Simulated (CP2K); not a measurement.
Worked example: relaxation of the atoms of wurtzite BeO (4 atoms in the cell; P3m1 once one atom is displaced) in CP2K.

Method: PBE, GPW, DZVP-MOLOPT-SR-GTH basis, GTH-PBE potentials (GTH_POTENTIALS) run with CP2K.

The change in words: one atom moved by 0.15 angstrom; EXTRAPOLATION: default → USE_GUESS; MAX_FORCE: default → 0.0019; RMS_FORCE: default → 0.0013. Reference geometry:
```xyz
4
Lattice="2.6919 0.0000 0.0000 -1.3459 2.3313 0.0000 0.0000 0.0000 4.3669" Properties=species:S:1:pos:R:3 pbc="T T T"
Be     1.3460     0.7771     2.1834
Be     0.0000     1.5542     0.0000
O      1.3460     0.7771     3.8341
O      0.0000     1.5542     1.6507
```

Reference input (self-consistent single point, DFT PBE, GPW, DZVP-MOLOPT-SR-GTH basis, GTH-PBE potentials (GTH_POTENTIALS)): CUTOFF = 600 Ry; REL_CUTOFF = 50 Ry; SMEAR/METHOD = FERMI_DIRAC; ELECTRONIC_TEMPERATURE = 580.23 K; KPOINTS/SCHEME = MONKHORST-PACK 5 5 3; XC_FUNCTIONAL = PBE; Be/BASIS_SET = DZVP-MOLOPT-SR-GTH-q4; Be/POTENTIAL = GTH-PBE-q4; O/BASIS_SET = DZVP-MOLOPT-SR-GTH-q6; O/POTENTIAL = GTH-PBE-q6; METHOD = GPW; EPS_DEFAULT = 1e-10. This run's input differs from it in these lines:

```diff
@@ -2,3 +2,3 @@
   PROJECT calc
-  RUN_TYPE ENERGY_FORCE
+  RUN_TYPE GEO_OPT
   PRINT_LEVEL LOW
@@ -14,2 +14,3 @@
       EPS_DEFAULT 1E-10
+      EXTRAPOLATION USE_GUESS
     &END QS
@@ -68,6 +69,6 @@
       SCALED
-      Be       0.66666667     0.33333333     0.50000000
-      Be       0.33333333     0.66666667     0.00000000
-      O        0.66666667     0.33333333     0.87800000
-      O        0.33333333     0.66666667     0.37800000
+      Be       0.66666700     0.33333300     0.53435000
+      Be       0.33333300     0.66666700     0.00000000
+      O        0.66666700     0.33333300     0.87800000
+      O        0.33333300     0.66666700     0.37800000
     &END COORD
@@ -89,2 +90,18 @@
 &END FORCE_EVAL
+&MOTION
+  &GEO_OPT
+    OPTIMIZER BFGS
+    MAX_ITER 60
+    MAX_FORCE 0.0019
+    RMS_FORCE 0.0013
+  &END GEO_OPT
+  &PRINT
+    &CELL ON
+    &END CELL
+    &RESTART OFF
+    &END RESTART
+    &RESTART_HISTORY OFF
+    &END RESTART_HISTORY
+  &END PRINT
+&END MOTION
```

Output, abridged:

```
 SCF WAVEFUNCTION OPTIMIZATION

  Step     Update method      Time    Convergence         Total energy    Change
     1 NoMix/Diag. 0.40E+00      -     1.86713390       -62.2445072634 -6.22E+01
     2 Broy./Diag. 0.40E+00      -     0.23411717       -59.1427719127  3.10E+00
     3 Broy./Diag. 0.40E+00      -     0.01749527       -61.6334120085 -2.49E+00
     4 Broy./Diag. 0.40E+00      -     0.00777497       -61.6359351555 -2.52E-03
     5 Broy./Diag. 0.40E+00      -     0.00105598       -61.6356049261  3.30E-04
     6 Broy./Diag. 0.40E+00      -     0.00059971       -61.6454814168 -9.88E-03
   [... 2 lines left out ...]
     9 Broy./Diag. 0.40E+00      -     0.00000302       -61.6462532450 -5.81E-04
    10 Broy./Diag. 0.40E+00      -     0.00000133       -61.6462660777 -1.28E-05
    11 Broy./Diag. 0.40E+00      -     0.00000036       -61.6462565890  9.49E-06
    12 Broy./Diag. 0.40E+00      -     0.00000003       -61.6462573710 -7.82E-07
  *** SCF run converged in    12 steps ***

  Overlap energy of the core charge distribution:               0.00000000002712
  Self energy of the core charge distribution:               -110.82790134804112
  Core Hamiltonian energy:                                     25.21328083794867
  Hartree energy:                                              36.91147618473418
  Exchange-correlation energy:                                -12.94311304562542
  Electronic entropic energy:                                  -0.00000000000000
  Fermi energy:                                                 0.34354368486933

  Total energy:                                               -61.64625737095656
  Total energy (extrapolated to T->0):                        -61.64625737095656

   [... lines left out ...]
  Fermi energy:                                                 0.35280752050926
  Total energy:                                               -61.63957288932761
  Fermi energy:                                                 0.35340512209644
  Total energy:                                               -61.65597249197567
 ***                    GEOMETRY OPTIMIZATION COMPLETED                      ***
   [... lines left out ...]
  Electronic entropic energy:                                  -0.00000000000000
  Fermi energy:                                                 0.35340512209644

  Total energy:                                               -61.65597249197567
  Total energy (extrapolated to T->0):                        -61.65597249197567

 ENERGY| Total FORCE_EVAL ( QS ) energy [hartree]            -61.655972491975675
```

The run converged. 

Summary of the result:
- Free energy E − TS: -1677.7445 eV
- Top of the valence band (on the code's own zero): 4.96 eV
- Gap on the k-point mesh: 7.67 eV
- Pressure: 7.11 GPa
- Largest force (vector length): 0.025 eV/Å
- Relaxation steps: 9 (11 energy evaluations with the start and the final re-evaluation)

The starting cell has typed, rounded lattice constants, without a prior relaxation at this level. Its lattice was rescaled by up to half a per cent. For this run, on top of that: one atom moved by 0.15 angstrom. Values carry the incompleteness of an atom-centred basis.

Cost on one core of a shared machine: roughly 6 min.
